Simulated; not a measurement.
# HgSe under a change: pressure 1.5 GPa

The reference is HgSe in the zinc blende structure (space group F-43m, No. 216; a = 6.1333 Å).

Now apply this change: cell and atoms relaxed at a pressure of 1.5 GPa.

Method: PBEsol (PAW; 420 eV plane waves; spin-orbit coupling left out). Γ-centred 9×9×9 mesh, Fermi–Dirac width 0.05 eV.

```json
[
 {"quantity": "volume per atom", "base": "28.84 Å³", "changed": "28.07 Å³", "shift": "-0.77 Å³"},
 {"quantity": "shortest interatomic distance", "base": "2.656 Å", "changed": "2.632 Å", "shift": "-0.024 Å"},
 {"quantity": "enthalpy H = E + PV relative to the base's energy", "base": "–", "changed": "+0.27 eV/atom", "shift": "–"},
 {"quantity": "band gap", "base": "zero", "changed": "zero", "shift": "–"}
]
```

Final structure:

```
CELL_PARAMETERS angstrom
      0.00000     3.03906     3.03906
      3.03906     0.00000     3.03906
      3.03906     3.03906     0.00000
ATOMIC_POSITIONS crystal
  Se 0.25000 0.25000 0.25000
  Hg 0.00000 0.00000 0.00000
```

Cost of the whole job for the changed cell (relaxation, final SCF and bands): very roughly 21 core-seconds.

A case with no gap was solved on a k-mesh chosen for an insulator, which is coarse for it. Spin-orbit coupling, missing from the scalar runs, can matter with Hg. Load acts through the strain it causes; cell and atoms are relaxed under it. The zinc blende structure was kept throughout, though real HgSe turns to the cinnabar structure below this pressure, so the compressed cell is a metastable one. No phonon test of stability was made. The final runs are not spin-polarised. The zero or small gap of HgSe can change with the level of theory.
